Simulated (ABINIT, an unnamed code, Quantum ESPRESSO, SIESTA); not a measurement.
VN (Fm-3m, 2 atoms in the cell) computed with different codes at matched settings

Self-consistent single point.

```
CELL_PARAMETERS angstrom
      0.00000     2.08515     2.08515
      2.08515     0.00000     2.08515
      2.08515     2.08515     0.00000
ATOMIC_POSITIONS crystal
  V  0.00000 0.00000 0.00000
  N  0.50000 0.50000 0.50000
```

All programs got the same cell, k-point mesh and kind of occupations (in the unnamed code's words: kpoints.mp_grid.grid = 11 11 11; scf.occupations.method = gaussian; scf.occupations.width = 0.2 eV); potentials, basis and cutoffs are each program's usual ones.

| code | model | pressure (GPa) | k-points | cutoff |
|---|---|---|---|---|
| unnamed code | PBE, default PAW files | -11.59 | 56 | 420 eV |
| Quantum ESPRESSO | PBE, PseudoDojo standard norm-conserving (PBE) pseudopotentials | -11.10 | 56 | 85 Ry |
| SIESTA | GGA PBE, numerical atomic orbitals TZP, PseudoDojo PBE standard norm-conserving potentials (rewritten from UPF to PSML) | -11.50 | 666 | grid 300 Ry |
| ABINIT | PBE, norm-conserving pseudopotentials (PseudoDojo nc-sr-05 PBE standard) | -11.12 | 56 | 1143 eV |

The spread over the programs that give each value: pressure within 0.49 GPa.

The starting cell comes from a database of computed structures (which also holds hypothetical and non-ambient phases and stackings), without a prior relaxation at this level. Its lattice was rescaled by a random factor within 2.5 % of one. On the unnamed code's run: Spin polarisation is off, so a magnetic state, if there is one, cannot be reached. In the base run, with a pressure of about -11 GPa the cell is away from its equilibrium volume at this level.

Problem. Why do the programs differ, and what cannot be compared?

Solution. Differences of this kind can come from the potentials, where these differ, and from what each basis and cutoff leave unconverged. The zero of total energies and Fermi levels follows the potentials and each program's conventions, so they are not compared here. SIESTA uses small atom-centred bases, whose incompleteness enters pressures, forces and empty levels differently from a plane-wave cutoff. The unnamed code's pressure is given at a fixed set of plane waves, as the other plane-wave codes print theirs; with its correction for the finite basis it is -11.02 GPa (the shift of 0.57 GPa shows how far the cutoff is from converged). The programs reduce the same mesh by symmetry to different extents, which changes the work and not the result.

Left out of this page: GPAW, Elk and FLEUR (not drawn, or without a comparable value).

The unnamed code is a first-principles code.

Keys are those of the unnamed code.
